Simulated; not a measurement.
# AlAs: biaxial strain +1.21 %, plane normal [001], relaxed out of plane

Base system: AlAs in the zinc blende structure (space group F-43m, No. 216; a = 5.674 Å). Axes: x, y, z lie along the cube axes.

Perturbation: tensile biaxial strain of 1.21 % in the plane normal to [001], as in epitaxy on a mismatched substrate; the out-of-plane cell vector and the atoms relax.

Level of theory: plane-wave PAW DFT at the PBEsol level (unnamed code 420 eV), no spin-orbit coupling, earlier PAW set. k-mesh 10×10×10 (Γ-centred); smearing 0.05 eV (Fermi–Dirac).

- Volume per atom = 23.11 Å³ (base 22.84 Å³)
- Space group = I-4m2 (No. 119) (base F-43m (No. 216))
- Shortest interatomic distance = 2.467 Å (base 2.457 Å)
- Energy relative to the base (free energy F) = +2.2 meV/atom
- Pressure (mean of the normal stresses, compression positive) = -0.83 GPa (base 0.01 GPa)
- Band gap = 1.21 eV (base 1.34 eV)
- Gap character = indirect, Γ → M
- Smallest direct gap = 1.74 eV (base 1.91 eV)
- Electron mass = 0.86 mₑ along k, 0.25 mₑ across (at M, which is the cubic cell's X point along z) (base 0.86 mₑ along k, 0.23 mₑ across (at X))
- Valence-band top at Γ (three highest levels, from the VBM) = 0.00, -0.11, -0.11 eV (base 0.00, 0.00, 0.00 eV)
- Out-of-plane strain = -1.23 %
- Ratio −ε⊥/ε∥ = 1.02
- Mean in-plane stress (compression positive) = -1.2 GPa

Final structure (turned so that z lies along the plane normal):

```
AlAs
1.0
    4.06086     0.00000     0.00000
    0.00000     4.06086     0.00000
    2.03043    -2.03043     2.80226
As Al
1 1
Cartesian
  2.03043   0.00000   1.40113
  0.00000   0.00000   0.00000
```

Cost of the whole job for the changed cell (relaxation, final SCF and bands): about 50 core-seconds (a rough figure).

Effective masses come from finite differences of ±0.01 Å⁻¹. Along k means along the line from Γ to the band edge. Whether these cells are dynamically stable was not tested. k-point labels follow each cell's own Brillouin zone.
